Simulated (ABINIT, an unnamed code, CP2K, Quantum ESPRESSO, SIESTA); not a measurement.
# One structure in several programs: Cu₃N (Pm-3m, 4 atoms in the cell)

Self-consistent single point.

```
Cu3N
1.0
    3.74986     0.00000     0.00000
    0.00000     3.74986     0.00000
    0.00000     0.00000     3.74986
Cu N
3 1
Direct
  0.00000   0.00000   0.50000
  0.50000   0.00000   0.00000
  0.00000   0.50000   0.00000
  0.00000   0.00000   0.00000
```

Shared settings, as the unnamed code writes them: kpoints.mp_grid.grid = 6 6 6; scf.occupations.method = fermi_dirac; scf.occupations.width = 0.01 Ry. Potentials and cutoffs stand in the table.

```csv
code,model,pressure (GPa),cutoff
ABINIT,"LDA (PW92), PAW (JTH v2.0 LDA PAW)",-3.43,60 Ry
unnamed code,"LDA (PW92), default PAW files made with PBE",-3.73,default
CP2K,"LDA (Pade form), GPW, DZVP-MOLOPT-SR-GTH basis, GTH-PADE potentials (GTH_POTENTIALS)",-0.23,grid 600 Ry
Quantum ESPRESSO,"LDA (PZ), GBRV 1.5 ultrasoft (LDA) pseudopotentials",-3.70,50 Ry
SIESTA,"LDA PW92, numerical atomic orbitals DZP, PseudoDojo LDA standard norm-conserving potentials (rewritten from UPF to PSML)",-2.07,grid 300 Ry
```

On the unnamed code's run: spin polarisation is off.

The spread over the programs that give each value: pressure within 3.50 GPa.

CP2K and SIESTA use small atom-centred bases, whose incompleteness enters pressures, forces and empty levels differently from a plane-wave cutoff. The unnamed code's pressure is given at a fixed set of plane waves, as the other plane-wave codes print theirs; with its correction for the finite basis it is -3.42 GPa (the shift of 0.31 GPa shows how far the cutoff is from converged). The same LDA comes in different parametrisations, which differ slightly. In the pressure, CP2K (by 3.46) and SIESTA (by 1.63) lie more than 1 GPa from the median of the plane-wave programs.

The starting cell comes from a database of computed structures (which also holds hypothetical and non-ambient phases and stackings), without a prior relaxation at this level. Its lattice was rescaled by a random factor within 2.5 % of one.

Left out of this page: GPAW and Elk (not drawn, or without a comparable value); FLEUR (with a known weakness of the program).

Keys are those of the unnamed code.
